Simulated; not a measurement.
Take a 16-atom supercell of C in the graphite type structure (space group P6_3/mmc, No. 194; a = 2.4650 Å, c = 6.7305 Å; layered, stacked along the Cartesian z axis) at its relaxed geometry as the base.

The values are results of PBE-D3(BJ), spin-orbit coupling left out, not measurements.

Base values:

```
Property    Value
--------  -------
Pressure  0.0 GPa
```

Now apply this change: a neutral Pb on a C site, atoms relaxed at fixed cell, starting from a slightly rattled geometry.

Tabulated Pauling electronegativity and covalent radius: C 2.55, 0.76 Å; Pb 2.33, 1.46 Å.

**Question.** Estimate the effect on the pressure.

**Answer.** The pressure goes from zero to 17.3 GPa. In the relaxation the Pb moves out of its carbon layer, and the layers slide against each other.

The cell is small, so the values are those of an ordered compound at a high defect concentration; dilute-limit values will differ. A case with no gap was solved on a k-mesh chosen for an insulator, which is coarse for it. The final runs are not spin-polarised. The defect cell is not spin-polarised.
